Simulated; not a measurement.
Band-edge transport in semiconductors and insulators: SrTe (Fm-3m) under several functionals (unnamed code without spin-orbit coupling). The PBE cell:

```
CELL_PARAMETERS angstrom
      0.00000     3.35930     3.35930
      3.35930     0.00000     3.35930
      3.35930     3.35930     0.00000
ATOMIC_POSITIONS crystal
  Sr 0.00000 0.00000 0.00000
  Te 0.50000 0.50000 0.50000
```

```tsv
Functional	cell relaxed with	volume (Å³/atom)	band gap	electron conductivity mass	hole conductivity mass	Seebeck coefficient, n-type 1e19 cm⁻³
PBE	PBE	37.91	1.78 eV	0.37 mₑ	0.67 mₑ	-290 μV/K
PBEsol	PBEsol	36.05	1.57 eV	0.35 mₑ	0.60 mₑ	-283 μV/K
r2SCAN	PBEsol	36.05	(withheld)	(withheld)	(withheld)	(withheld)
```

Q: Given the cheaper levels, estimate the r2SCAN row.

A: 
- r2SCAN, band gap: 2.06 eV
- r2SCAN, electron conductivity mass: 0.35 mₑ
- r2SCAN, hole conductivity mass: 0.63 mₑ
- r2SCAN, Seebeck coefficient, n-type 1e19 cm⁻³: -284 μV/K

For the band gap, PBE gives 1.78 eV and r2SCAN 2.06 eV: PBE lies 13 % below. The two cells differ (37.91 and 36.05 Å³/atom), so this mixes the effect of volume with that of the functional.

Masses are for dilute carriers at 300 K, harmonic means over directions unless an axis is named. Seebeck coefficients are for the stated density at 300 K, with one relaxation time for all states and whether or not that doping can be reached. Spin-orbit coupling is left out; without it the gap and masses of crystals with these elements can be far off.

Computed structure with no diffraction record at hand here (it may be known, metastable or hypothetical): SrTe (Fm-3m).
